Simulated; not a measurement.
Adsorption energy and surface dipole of O on the 1x1 (101) surface of tetragonal ZrO2 (a metastable polymorph) (cut with top plane O), one in a 2x1 cell, started at the site 'over O at depth 1.5 Å', worked from the runs' numbers; total energies count from the potentials' own zero.

Host crystal: tetragonal ZrO2, with a band gap (PBE, scalar-relativistic without spin-orbit coupling).

Level of theory: RPBE, at the PBE geometry (plane waves to 420 eV, PAW).

Set-up: 37 atoms, 7.6 Å thick at the start under the adsorbate (thin: gaps and levels are the slab's own); mesh 3x3x1; 0.01 eV smearing; dipole correction on; single point; on the structure that PBE left under its start's symmetry; spin-polarised, ending with about 2.0 μB a cell; orders that need a larger cell were not tried, no spin-orbit, no U, no dispersion correction. The program's check for a lower electronic state was not made. It is one chosen start, not shown to be the lowest state of the adsorbate.

| quantity | value |
|---|---|
| slab with the adsorbate | -64569.223 eV |
| clean slab, same cell and mesh | -64004.530 eV |
| reference, ½ O2(g) | -566.945 eV |
| area of the cell | 46.38 Å² |
| change of the step from the bottom to the top vacuum level | 0.156 eV |

Question: What is the adsorption energy against this reference?

Answer: E(slab + adsorbate) − E(slab) − E(reference) = 2.25 eV, so in this state the adsorbate is less stable than in the reference, at a coverage of 2.16 a nm².

Question: What dipole does adsorption add to the slab along the outward normal (Helmholtz relation, ε₀ = 0.005526 e/(V·Å))?

Answer: p = −ε₀·A·ΔV = -0.040 e·Å = -0.19 D; its negative end points to the vacuum, which raises the vacuum level.
